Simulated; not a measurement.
# Response to strain in TiC

Base system: TiC in the rock salt structure (space group Fm-3m, No. 225; a = 4.3331 Å; relaxed with 0.1 eV smearing). Axes: x, y, z lie along the cube axes.

Strains are applied to the cell and any free atomic positions relax; under biaxial strain the out-of-plane vector relaxes too.

Levels (PAW): PBE (420 eV, without spin-orbit coupling); PBEsol (420 eV, no spin-orbit coupling).

The base cell above is that of PBE; each level relaxes its own structures.

Notes on the quantities. energy relative to the base: free energy F.

| case | energy relative to the base, PBE | energy relative to the base, PBEsol |
|---|---|---|
| biaxial strain −2.89 %, plane normal [001], relaxed out of plane | +34 meV/atom | ___ |
| biaxial strain −0.28 %, plane normal [110], relaxed out of plane | +0.3 meV/atom | +0.3 meV/atom |
| biaxial strain +2.22 %, plane normal [110], relaxed out of plane | +16 meV/atom | ___ |
| biaxial strain +0.80 %, plane normal [111], relaxed out of plane | +2.1 meV/atom | ___ |
| isotropic strain +1.67 % | +19 meV/atom | ___ |
| isotropic strain +4.47 % | +125 meV/atom | +130 meV/atom |
| isotropic strain +5.07 % | +158 meV/atom | ___ |
| uniaxial strain ε_yy = +5.21 % | +36 meV/atom | ___ |
| uniaxial strain ε_zz = −4.51 % | +39 meV/atom | +41 meV/atom |
| uniaxial strain ε_zz = +5.53 % | +40 meV/atom | +43 meV/atom |
| strain tensor (xx, yy, zz, yz, xz, xy) = (−1.27, −1.07, −1.64, −0.23, +0.72, +0.85) % | +16 meV/atom | +17 meV/atom |
| tensor shear ε_xz = −0.98 % | +2.1 meV/atom | +2.1 meV/atom |

Task: Some entries are withheld; estimate them.

Result: 
- biaxial strain −2.89 %, plane normal [001], relaxed out of plane, energy relative to the base, PBEsol: +36 meV/atom
- biaxial strain +2.22 %, plane normal [110], relaxed out of plane, energy relative to the base, PBEsol: +17 meV/atom
- biaxial strain +0.80 %, plane normal [111], relaxed out of plane, energy relative to the base, PBEsol: +2.2 meV/atom
- isotropic strain +1.67 %, energy relative to the base, PBEsol: +20 meV/atom
- isotropic strain +5.07 %, energy relative to the base, PBEsol: +164 meV/atom
- uniaxial strain ε_yy = +5.21 %, energy relative to the base, PBEsol: +38 meV/atom

The two levels differ by at most about 6.2 meV/atom. Near ties aside, they put the cases in the same order.

A biaxial case was relaxed in a doubled cell and then solved in the primitive one. No phonon test of stability was made. The base started in Pnma and relaxed to Fm-3m at this level. The final runs are not spin-polarised.
